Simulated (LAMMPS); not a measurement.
LAMMPS 22 Jul 2025, classical MD, BKS: SiO2, 98304 atoms.

```text
units metal
atom_style charge
read_data unit.data
replicate 16 16 16
pair_style buck/coul/long 10.0
pair_coeff 1 1 0.0 1.0 0.0
pair_coeff 1 2 18003.7572 0.205205 133.5381
pair_coeff 2 2 1388.7730 0.362319 175.0
kspace_style pppm 0.0001
velocity all create 3000 4928 dist gaussian loop geom
fix 1 all nve
fix 2 all langevin 1500 1500 0.04 9876 zero yes
timestep 0.001
thermo 100
run 300
reset_timestep 0
write_restart start.rst
```

```text
read_restart start.rst
pair_style buck/coul/long 10.0
pair_coeff 1 1 0.0 1.0 0.0
pair_coeff 1 2 18003.7572 0.205205 133.5381
pair_coeff 2 2 1388.7730 0.362319 175.0
kspace_style pppm 0.0001
neighbor 2.0 bin
neigh_modify every 1 delay 0 check yes
fix 1 all nve
timestep 0.001
thermo_style custom step temp pe etotal press
thermo_modify format float %.10g
thermo 100
group probe id 1:48
dump probe probe custom 1000000 forces.txt id fx fy fz
dump_modify probe sort id format float %.8g
run 150
```

box: 116.8 × 116.8 × 116.8 Å.

start: generated ideal β-cristobalite lattice, warmed in an untimed run.

Compared values: energy and forces of the first step, drift over the run.

Hardware: Arm Neoverse V2, 96 cores on 1 socket, no SMT, 1 L3 cache group.

Times are wall-clock medians of two to five runs, from launch to exit, with nothing else on the machine. Processes are pinned to neighbouring cores unless said otherwise. The times hold for this build (PyPI wheel: MPICH, OPENMP and OPT packages). Scratch files lie in a memory file system. A preparatory run goes ahead and isn't timed.

Started as
```bash
# ahead of the timed run: OMP_NUM_THREADS=1 mpirun -np 48 lmp -in in.warm -log none -nocite
OMP_NUM_THREADS=1 mpirun -np 64 lmp -in in.lmp -log log.lammps -nocite
```
(64 ranks, kmod = order 5 diff ik (default)) it takes 1.6 s and 5 neighbour list builds.

Problem. What happens to the run time with kmod = order 3?

Solution. About 11 s (2 runs within 1 %): 6.8× as long. The k-space grid goes from 90×90×90 to 225×225×225 and Kspace from 0.5 to 9.7 s. What the program resolved moves too: k-space grid from 90 90 90 to 225 225 225. Change in the result: energy 0.071 meV/atom, forces on 48 atoms 3.5 meV/Å, drift of the total energy 0.0036 meV an atom.
